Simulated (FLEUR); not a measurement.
FLEUR run on BeO (P6_3mc, 8 atoms in the cell): self-consistent single point.

Computed with FLEUR with LDA (Perdew-Zunger), all-electron FLAPW (FLEUR), scalar-relativistic valence.

```xyz
8
Lattice="2.7173 0.0000 0.0000 -1.3587 2.3533 0.0000 0.0000 0.0000 8.8958" Properties=species:S:1:pos:R:3 pbc="T T T"
Be     0.0000     0.0000     0.0000
Be     0.0000     0.0000     4.4479
Be     1.3587     0.7844     6.6734
Be     0.0000     1.5688     2.2255
O      0.0000     0.0000     7.2248
O      0.0000     0.0000     2.7769
O      1.3587     0.7844     5.0109
O      0.0000     1.5688     0.5630
```

Reference input (self-consistent single point, DFT, PBE, all-electron FLAPW (FLEUR), scalar-relativistic valence): Kmax = 4.1 1/bohr; GmaxXC = 16.4 1/bohr; xcFunctional = pbe; jspins = 1; l_soc = F; mode = gauss; fermiSmearingEnergy = 0.00734986 Htr; mesh (inpgen div1-3) = 14 14 4; inpgen gamma flag = true; Gmax = 16.4 1/bohr; numbands = 0; maxIterBroyd = 15. This run's input differs from it in these lines:

```diff
@@ -20,2 +20,3 @@
 &comp jspins=1 /
+&exco xctyp='pz' /
 &kpt div1=14 div2=14 div3=4 gamma=t /
@@ -32,3 +33,3 @@
       <coreElectrons ctail="T" frcor="F" kcrel="0" coretail_lmax="0"/>
-      <xcFunctional name="pbe" relativisticCorrections="F"/>
+      <xcFunctional name="pz" relativisticCorrections="F"/>
       <magnetism jspins="1"/>
```

Output, abridged:

```
 Iteration:     1   Distance:      23.74657550 me/bohr^3
 Iteration:     2   Distance:      21.01740628 me/bohr^3
 Iteration:     3   Distance:       9.51687603 me/bohr^3
 Iteration:     4   Distance:       3.41800376 me/bohr^3
 Iteration:     5   Distance:       0.51624370 me/bohr^3
   [... 6 lines left out ...]
 Iteration:    12   Distance:       0.00046214 me/bohr^3
 Iteration:    13   Distance:       0.00009283 me/bohr^3
 Iteration:    14   Distance:       0.00002629 me/bohr^3
 Iteration:    15   Distance:       0.00000867 me/bohr^3
 Reset of history
 Run finished successfully
 Stop message:
   Structural relaxation: new displacements generated

[file out, last iteration]
             iter=     16
[...]
          total density-effective poten   -5.3032778933E+02
          total charge density-energy d   -4.3439886861E+01
 Updated energy parameters for spin:           1
[...]
 fermi energy and band-weighting factors:
    0.682789

[...]
FERMIE:
          first approx. to ef    (T=0)  :   0.151654 htr   (energy of the highest occ. eigenvalue)
          number of occ. states  (T=0)  :       1152
          first approx. to seigv (T=0)  :  -2.374341 htr
          sum of weights of occ. states :  16.000000
          sum of semicore charge        :   0.000000 e
          fermi energy=   0.16934 har   work function=  -4.60804 ev
          number of valence electrons=  31.99999
   [... lines left out ...]
          total moment                 =     0.00000
 Direct bandgap for spin            1 :   0.26694266740291184       Htr
 ---->    free energy=                      -358.1405077716 htr
   [... lines left out ...]
 TOTAL FORCE FOR ATOM TYPE=  2  X= -2.567   Y=  1.482   Z= -4.200
                       FX_TOT= 0.000000 FY_TOT= 0.000000 FZ_TOT=-0.000921
 TOTAL FORCE FOR ATOM TYPE=  3  X=  0.000   Y=  0.000   Z= -3.158
                       FX_TOT= 0.000000 FY_TOT= 0.000000 FZ_TOT= 0.002150
 TOTAL FORCE FOR ATOM TYPE=  4  X= -2.567   Y=  1.482   Z= -7.341
                       FX_TOT= 0.000000 FY_TOT= 0.000000 FZ_TOT=-0.004286
```

The run converged in 15 iterations. FLEUR gives forces in its relaxation mode, with a further iteration, so its stop message speaks of a relaxation. Against the reference run the largest force moves little (0.226 to 0.220 eV/Å) and the gap on the mesh goes from 7.337 to 7.264 eV.

The starting cell was generated: these elements placed on a structure prototype, without a prior relaxation; it need not be a known phase or ordering of this composition. Its lattice was rescaled by a random factor within 2.5 % of one. Values depend on the basis (sphere radii, cutoffs, local orbitals), which need not be converged.

Cost on one core of a shared machine: roughly 2 min.
